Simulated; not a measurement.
## The (111) surface of fcc Cu in its 1x1 cell, outermost plane spacing 2.10 Å in the ideal cut

Level of theory: PBE (plane waves to 420 eV, PAW).

Set-up: 12 atoms, 23.1 Å thick at the start; mesh 17x17x1; 0.1 eV smearing; dipole correction on; all atoms relaxed; start symmetry kept, larger cells not searched; no spin, no spin-orbit, no U.

```
Item                                                   Result
-----------------------------------  ------------------------
surface energy (mean of both faces)                 1.31 J/m²
surface energy before relaxation                    1.31 J/m²
work function of the top face                         4.80 eV
energy released by relaxation                        0.001 eV
cost                                 roughly 2.7 core-minutes
```
